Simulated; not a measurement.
Thermal properties of diamond Ge at 300 K from quasi-harmonic approximation (plane waves, PAW), for several functionals and conditions. The first row is the reference, at zero pressure. At this level the gap is small or closed, and a narrow smearing was used.

| run | q mesh / k mesh | V (Å³/atom) | α_L (10⁻⁶/K) | bulk modulus B_T (GPa) | γ | C_P (J/mol/K) |
|---|---|---|---|---|---|---|
| PBEsol | 5×5×5 / 10×10×10 | 23.03 | 6.9 | 63.7 | 0.79 | 23.3 |
| PBEsol, coarser phonon mesh (3×3×3) | 3×3×3 / 12×12×12 | 23.01 | 6.2 | 64.1 | 0.72 | 23.2 |
| LDA | 5×5×5 / 10×10×10 | 22.37 | ? | ? | 0.79 | 23.2 |
| PBE | 5×5×5 / 10×10×10 | 24.11 | 8.2 | 56.4 | 0.87 | 23.5 |
| PBEsol, pressure 15 GPa | 5×5×5 / 15×15×15 | 19.62 | 0.3 | 126 | 0.06 | 22.4 |
| PBEsol, pressure 5 GPa | 5×5×5 / 10×10×10 | 21.54 | 3.9 | 87.8 | 0.58 | 22.9 |

Question: Complete the blanks.

Answer: 
- LDA, α_L (10⁻⁶/K): 6.7
- LDA, bulk modulus B_T (GPa): 67.7

The crystal is held in this phase throughout; melting and phase transitions are not modelled.

The program is a code for electronic structure.
